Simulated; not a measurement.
## A computed series for AlAs: pressure series

Start from AlAs in the wurtzite structure (space group P6_3mc, No. 186; a model cell, its experimental status unchecked).

AlAs is taken in the hexagonal space group P6₃mc (No. 186), the wurtzite structure, Pearson symbol hP4. Lattice parameters: a = b = 4.003 Å, c = 6.581 Å, α = β = 90.00°, γ = 120.00°. Al on 2b sees 4 As at 2.455–2.464 Å (tetrahedral). As on 2b sees 4 Al at 2.455–2.464 Å (tetrahedral). (Neighbours: up to the widest gap in distance over summed covalent radii, below 1.35, at either atom; cation-cation and far metal-metal contacts left out.)

Cell and atoms are relaxed at each pressure.

Level of theory: PBEsol (PAW; 420 eV plane waves; without spin-orbit coupling).

Computed cases, in order: pressure −2 GPa; pressure −1 GPa; 0 GPa (base); pressure 1.8 GPa; pressure 4.2 GPa; pressure 9 GPa; pressure 18 GPa; pressure 30 GPa; pressure 45 GPa; pressure 60 GPa.

Problem. Between which two neighbouring cases does the gap turn between direct and indirect?

Solution. Between pressure −2 GPa (1.62 eV, direct at Γ) and pressure −1 GPa (1.63 eV, indirect, Γ → L–M (20 % along)). The whole series: pressure −2 GPa: 1.62 eV, direct at Γ; pressure −1 GPa: 1.63 eV, indirect, Γ → L–M (20 % along); 0 GPa (base): 1.64 eV, indirect, Γ → L–M (20 % along); pressure 1.8 GPa: 1.65 eV, indirect, Γ → M; pressure 4.2 GPa: 1.63 eV, indirect, Γ → M; pressure 9 GPa: 1.59 eV, indirect, Γ → M; pressure 18 GPa: 1.52 eV, indirect, Γ → M; pressure 30 GPa: 1.29 eV, indirect, Γ → K; pressure 45 GPa: 0.94 eV, indirect, Γ → K; pressure 60 GPa: 0.52 eV, indirect, Γ → K.

Load acts through the strain it causes; cell and atoms are relaxed under it. No phonon test of stability was made. Competing high-pressure phases were not computed. This is not the structure that AlAs has at room temperature and ambient pressure.
